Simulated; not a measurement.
Pressure series in MgH2

Take MgH₂ in the rutile structure (space group P4_2/mnm, No. 136) as the base.

```
MgH2
1.0
    4.47624     0.00000     0.00000
    0.00000     4.47624     0.00000
    0.00000     0.00000     3.00794
Mg H
2 4
Direct
  0.00000   0.00000   0.00000
  0.50000   0.50000   0.50000
  0.30449   0.30449   0.00000
  0.80449   0.19551   0.50000
  0.19551   0.80449   0.50000
  0.69551   0.69551   0.00000
```

Cell and atoms are relaxed at each pressure.

The values are results of PBEsol, without spin-orbit coupling, not measurements.

Notes on the quantities. band gap: an upper bound: an edge found on the path is not a true extremum; the base alone.

```
change            band gap  shortest interatomic distance
----------------  --------  -----------------------------
base               3.48 eV                       192.8 pm
pressure 0.9 GPa   3.48 eV                       191.4 pm
pressure 2.1 GPa   3.49 eV                              ?
pressure 4.5 GPa   3.49 eV                              ?
pressure 9 GPa     3.48 eV                              ?
pressure 15 GPa    3.42 eV                              ?
pressure 30 GPa    3.14 eV                       170.1 pm
```

Problem. Some entries are withheld; estimate them.

Solution. 
- pressure 2.1 GPa, shortest interatomic distance: 189.8 pm
- pressure 4.5 GPa, shortest interatomic distance: 186.9 pm
- pressure 9 GPa, shortest interatomic distance: 182.5 pm
- pressure 15 GPa, shortest interatomic distance: 178.0 pm

Load acts through the strain it causes; cell and atoms are relaxed under it. Stability against distortions was not tested. No other phases were tried under pressure.
